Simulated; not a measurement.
The complex Nb vacancy + N vacancy in metastable rock-salt NbN (the Nb site; N 2.21 Å away) and its isolated parts, neutral cells.

The numbers are results of PBE, PAW (plane waves to 420 eV), not measurements. Set-up: 64-site cell; 4×4×4 shifted k-points; finite-size errors of tenths of an eV; the relaxation kept the symmetry of the starting site.

| defect | charge | E_f, elements as references (eV) |
|---|---|---|
| Nb vacancy | 0 | 0.16 |
| N vacancy | 0 | 0.97 |

Q: Is the complex bound, by how much, and in which charge state?

A: The complex has charge 0 and E_f = 1.15 eV: 0.16 + 0.97 − (1.15) = -0.02 eV, within the error of this cell, so no clear binding.
